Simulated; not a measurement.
Start from KNbO₃ (space group P4mm, No. 99; a = 3.9695 Å, c = 4.0668 Å).

Modification: a hydrostatic pressure of 5 GPa.

Levels (PAW): PBEsol (420 eV, spin-orbit coupling left out); r2SCAN (500 eV, scalar-relativistic without spin-orbit coupling).

The geometry is relaxed with PBEsol.

| Item | Value |
|---|---|
| PBEsol smallest direct gap | 2.43 eV |
| PBEsol gap character | indirect, A → Γ |
| PBEsol width of the top valence band | 1.30 eV |
| PBEsol band gap | 1.60 eV |

### Question
Predict the smallest direct gap, gap character, width of the top valence band and band gap from r2SCAN.

### Answer
The smallest direct gap rises by 0.476 eV to 2.90 eV; the gap character remains indirect, A → Γ; the width of the top valence band goes up by 0.02 eV to 1.32 eV; the band gap goes up by 0.45 eV, from 1.60 eV to 2.05 eV.

Single points use the geometry relaxed with PBEsol. Their cutoffs differ, which shifts pressures a little. Load acts through the strain it causes; cell and atoms are relaxed under it. No phonon test of stability was made. Competing high-pressure phases were not computed. This is not the structure that KNbO3 has at room temperature and ambient pressure.
